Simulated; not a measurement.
Al vacancy + O on the N site in wurtzite AlN (start: the Al site; N 1.91 Å away, along c; 96-site cell, 2×2×2 shifted sampling). Computed with PBE, PAW (plane waves to 420 eV). Total energies of the localised charge states, counted from that of charge +1, and their image corrections (point charge with alignment); the host's valence-band maximum lies at 6.942 eV on the cells' energy zero and its gap is 4.03 eV.

```
charge         moment (μB)  E − E(first) (eV)  correction (eV)
------  ------------------  -----------------  ---------------
+1                     3.0              0.000            0.004
0                      2.0              7.039            0.009
−1                     1.0             14.659            0.405
−2      not spin-polarised             22.640            1.226
```

Question: Derive the transition levels above the valence-band maximum and say which of them are thermodynamic.

Answer: A level is the Fermi energy at which two charges have equal formation energy: ε(q/q′) = [E(q′) + corr(q′) − E(q) − corr(q)] / (q − q′) − E_VBM.
ε(+1/0) = [(7.039 + 0.009) − (0.000 + 0.004)] / 1 − 6.942 = 0.10 eV
ε(0/−1) = [(14.659 + 0.405) − (7.039 + 0.009)] / 1 − 6.942 = 1.07 eV
ε(−1/−2) = [(22.640 + 1.226) − (14.659 + 0.405)] / 1 − 6.942 = 1.86 eV
Thermodynamic levels at least 0.1 eV inside the gap: (+1/0) at 0.10 eV; (0/−1) at 1.07 eV; (−1/−2) at 1.86 eV. Corrections reach 1.23 eV, so the outer levels may be off by several tenths of an eV. Charges with a result: +1, 0, −1, −2. Others weren't obtained, and one of them could lie lower, also by skipping a charge. The geometries come from one start. Flagged in the runs: a host whose relaxation on this sampling wasn't shown to rest, a strain field that reaches the edge of the cell.
